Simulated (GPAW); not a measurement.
Band structure of Be (P-1, 2 atoms in the cell).

```yaml
crystal:
  lattice:
    - [2.26478, 0.00000, 0.00000]
    - [-1.13239, 1.96136, 0.00000]
    - [0.00000, 0.00000, 3.57410]
  atoms:
    - { symbol: Be, position: [0.33279, 0.66981, 0.75034] }
    - { symbol: Be, position: [0.66721, 0.33019, 0.24966] }
```

Level of theory: PBE, GPAW PAW datasets PBE (gpaw-data 1.0.1) (plane waves; GPAW).

Settings: mode = pw; ecut = 800 eV; xc = PBE; kpts = 13 13 8; mesh shift (steps) = 0 0 0; occupations.name = methfessel-paxton; occupations.width = 0.272 eV; occupations.order = 0; nbands = -6; convergence.forces = 0.001 eV/Å; symmetry.symmorphic = false; symmetry.tolerance = 0.0005; maxiter = 100; bandpath_npoints = 40.

The starting cell comes from a database of computed structures (which also holds hypothetical and non-ambient phases and stackings), without a prior relaxation at this level. Its atoms were displaced at random from the sites of space group no. 194.

Levels in eV from the Fermi level, bands 1 to 6:
```csv
point,1,2,3,4,5,6
Γ,-11.22,-4.33,1.22,16.12,16.23,18.97
M,-4.86,-3.00,3.76,6.64,6.86,9.55
K,-2.32,-0.88,-0.83,6.78,6.86,6.90
A,-9.06,-9.05,10.77,10.81,17.81,17.83
L,-3.49,-3.49,1.73,1.73,12.15,12.17
H,-0.98,-0.98,0.49,0.51,6.44,6.44
```

Bands cross the Fermi level along this path, so the cell is metallic at this level.
